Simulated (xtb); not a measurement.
xtb 6.7.1, GFN2-xTB: Fe(OH)(OMe)(NH3)2 (C[O][Fe](<-[NH3])(<-[NH3])[OH]), charge 0, multiplicity 5, 16 atoms. The geometry is a generated start, not checked to be a minimum at this level.

| Item | Value |
|---|---|
| method | GFN2-xTB |
| --acc | 1 (default) |
| --etemp (K) | 300 (default) |
| detailed input (--input) | none: ANC optimiser, Lindh (1995) Hessian, microcycle=20, maxdispl=1.0, hlow=0.01 (default) |
| basis functions | 40 |
| valence electrons | 44 |

```xyz
16

Fe     0.3786     0.2103     0.4605
O      1.0584     1.3261     1.8865
H      1.0856     1.9979     2.5607
O     -1.4447     0.2930    -0.1883
C     -2.7440     0.4552    -0.5685
H     -2.8907     1.4125    -1.0994
H     -3.0702    -0.3536    -1.2473
H     -3.4230     0.4539     0.3012
N      0.8473    -2.1500     1.0843
H      0.5075    -2.8227     0.4103
H      0.3282    -2.2701     1.9461
H      1.8242    -2.3318     1.2711
N      1.7556     0.8319    -1.5027
H      1.1181     1.3473    -2.0983
H      2.2139     0.1250    -2.0619
H      2.4552     1.4751    -1.1543
```

Charge 0 and multiplicity 5 are set for this test and not shown to be the ground state. GFN-xTB has no spin term: --uhf 4 sets the occupations alone.

The structure is relaxed from this start with --opt LEVEL for the levels crude, sloppy, loose, lax, normal, tight, vtight, extreme, once each. Up to the end of the extreme run atoms move by at most 0.78 Å along an axis.

**Question.** Which level is enough to come within 5 meV of the tightest end point?

**Answer.** tight: 63 cycles against 75, ending 0.053 meV above.

```
level    cycles  energy above the extreme run (meV)  gradient norm (eV/Å)
-------  ------  ----------------------------------  --------------------
crude         1                                 9.0                  0.10
sloppy        1                                 9.0                  0.10
loose         1                                 9.0                  0.10
lax           1                                 9.0                  0.10
normal        8                                 7.2                 0.020
tight        63                               0.053                 0.017
vtight       74                          under 0.01                0.0024
extreme      75                                   —                0.0016
```
